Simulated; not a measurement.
# A computed series for K3P: pressure series

Consider K₃P (space group P6_3/mmc, No. 194; a = 5.6746 Å, c = 10.0338 Å).

Cell and atoms are relaxed at each pressure.

Calculations: plane-wave PAW DFT at the r2SCAN level (unnamed code 500 eV), spin-orbit coupling left out.

```tsv
pressure (GPa)	volume per atom (Å³/atom)
-2	42.258
-1	37.663
0	34.976
0.9	?
2.1	31.470
4.5	28.936
9	25.903
15	23.359
30	19.729
```

### Question
Fit the third-order Birch–Murnaghan form P(V) = (3B₀/2)[(V₀/V)^(7/3) − (V₀/V)^(5/3)]·[1 + (3/4)(B₀′ − 4)((V₀/V)^(2/3) − 1)] (squares taken in P) to the rows shown and predict the withheld row.

### Answer
Least squares on the printed values gives V₀ = 35.031 Å³/atom, B₀ = 16.1 GPa, B₀′ = 4.1; this predicts 33.304 Å³/atom, and the run gives 33.245 Å³/atom, 0.059 lower.

Load acts through the strain it causes; cell and atoms are relaxed under it. Stability against distortions was not tested. No other phases were tried under pressure.
